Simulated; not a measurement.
**How the band gap of rock-salt LaN moves with the method**

No measured gap is given here.

| level (code) | value (eV) | cell (Å³/atom) |
|---|---|---|
| LDA+SOC | 0.00 | 18.66 |
| RPBE | 0.00 | 18.66 |
| PBE-D3(BJ) | 0.00 | 18.28 |
| r²SCAN-D4 | 0.16 | 18.51 |
| r²SCAN+rVV10 | 0.13 | 18.50 |
| PBE0+SOC | 1.32 (direct) | 18.66 |
| Hartree–Fock | 6.94 | 18.66 |

Computed values are for a static lattice. Levels without +SOC have no spin–orbit coupling; where heavier elements are present it shifts gaps, mostly down, and can invert bands. A gap of zero means that the bands touch or overlap; how far they overlap is not shown.  Gaps are read on the k mesh of each run alone and can be too large. Values are at the measured cell; PBE-D3(BJ) at the level's own relaxed cell; r²SCAN-D4 at the level's own equilibrium cell; r²SCAN+rVV10 at the level's own relaxed cell. Cutoffs and k meshes differ between the levels. The program's density-functional and Hartree–Fock values are scalar-relativistic unless marked +SOC, with PAW data made under PBE.

The program is a first-principles code.
